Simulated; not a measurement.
## Os: response to strain

The parent structure is Os in the hcp (Mg type) structure (space group P6_3/mmc, No. 194; a = 2.7290 Å, c = 4.3091 Å; relaxed with 0.1 eV smearing).

Strains are applied to the cell and any free atomic positions relax.

Method: PBEsol, scalar-relativistic without spin-orbit coupling.

Candidates:
(a) isotropic strain −1.50 %
(b) isotropic strain −2.00 %
(c) isotropic strain −3.00 %

Notes on the quantities. energy relative to the base: free energy F.

Problem. Estimate the energy of each relative to the base (the relaxed, unstrained parent), in meV/atom.

Solution. (a) isotropic strain −1.50 % (+40 meV/atom), (b) isotropic strain −2.00 % (+73 meV/atom), (c) isotropic strain −3.00 % (+170 meV/atom)

Stability against distortions was not tested. All final runs are without spin polarisation.
